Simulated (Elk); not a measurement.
Elk run on PbTe (I4mm, 2 atoms in the cell): self-consistent single point.

Method: Elk 10.2.4 with PBE, all-electron FP-LAPW, Elk's shipped species files, default APW+lo basis.

The change in words: lattice scaled by 0.98; gmaxvr: default → 3.7 1/bohr. Reference geometry:
```
CELL_PARAMETERS angstrom
      0.00000     3.22031     3.22031
      3.22031     0.00000     3.22031
      3.22031     3.22031     0.00000
ATOMIC_POSITIONS crystal
  Te 0.50776 0.50776 0.49224
  Pb 0.00000 0.00000 0.00000
```

Reference input (self-consistent single point, DFT, PBE, all-electron FP-LAPW, Elk's shipped species files, default APW+lo basis): xctype = 20; rgkmax = 7; stype = 3; swidth = 0.00183747 Ha; ngridk = 3 3 3. This run's input differs from it in these lines:

```diff
@@ -9,2 +9,5 @@
 
+gmaxvr
+  3.7
+
 stype
@@ -16,5 +19,5 @@
 avec
-    0.0000000000    6.0855039364    6.0855039364
-    6.0855039364    0.0000000000    6.0855039364
-    6.0855039364    6.0855039364    0.0000000000
+    0.0000000000    5.9637942356    5.9637942356
+    5.9637942356    0.0000000000    5.9637942356
+    5.9637942356    5.9637942356    0.0000000000
```

Output, abridged:

```
│ Self-consistent loop started │
│ Loop number : 1 │
 total energy                :     -27734.2239217
│ Loop number : 2 │
 total energy                :     -27734.2565585
RMS change in Kohn-Sham potential (target) :   0.1724231256     (  0.1000000000E-05)
Absolute change in total energy (target)   :   0.3263679972E-01 (  0.1000000000E-03)
│ Loop number : 3 │
 total energy                :     -27733.9108696
RMS change in Kohn-Sham potential (target) :   0.1614533553     (  0.1000000000E-05)
Absolute change in total energy (target)   :   0.3375296626     (  0.1000000000E-03)
│ Loop number : 4 │
   [... lines left out ...]
Absolute change in total energy (target)   :    31.46117686     (  0.1000000000E-03)
│ Loop number : 198 │
 total energy                :     -27842.5417280
RMS change in Kohn-Sham potential (target) :    1.615580690     (  0.1000000000E-05)
Absolute change in total energy (target)   :    225.1665228     (  0.1000000000E-03)
│ Loop number : 199 │
 total energy                :     -27564.3941707
RMS change in Kohn-Sham potential (target) :    1.006685093     (  0.1000000000E-05)
Absolute change in total energy (target)   :    221.8559266     (  0.1000000000E-03)
│ Loop number : 200 │
Reached self-consistent loops maximum

Energies :
 Fermi                       :      1.03800080877
 total energy                :     -27620.0711885

Density of states at Fermi energy :   0.6650813331E-05
 (states/Hartree/unit cell)

Estimated indirect band gap :   0.6815289332E-01
 from k-point      2 to k-point      2
Estimated direct band gap   :   0.6815289332E-01
 at k-point      2

Charges :
 core                        :    104.0000000
 valence                     :    30.00000000
 interstitial                :    3.710768170
 muffin-tins (core leakage)
  species :    1 (Te)
   atom    1                 :    49.94587091     (  0.3827874914E-03)
  species :    2 (Pb)
   atom    1                 :    80.34336092     (  0.1173092015E-02)
 total in muffin-tins        :    130.2892318
 total calculated charge     :    133.9958478
 total charge                :    134.0000000
 error                       :   0.4152171211E-02

│ Self-consistent loop stopped │
```

The run ended unconverged after 200 iterations, with the total energy still jumping by hundreds of hartree, so the final energy, Fermi level and gap printed above mean nothing. Elk raised the requested gmaxvr of 3.7 to 5.19 1/bohr, still far below the 12 1/bohr of the reference run, which converged in 16 iterations.

The starting cell has typed, rounded lattice constants, without a prior relaxation at this level. Its lattice was rescaled by up to half a per cent. One atom was moved a little off its site on purpose. For this run, on top of that: lattice scaled by 0.98. Spin-orbit coupling is off. Values depend on the basis (sphere radii, cutoffs, local orbitals), which need not be converged.

Cost on one core of a shared machine: roughly 60 s.
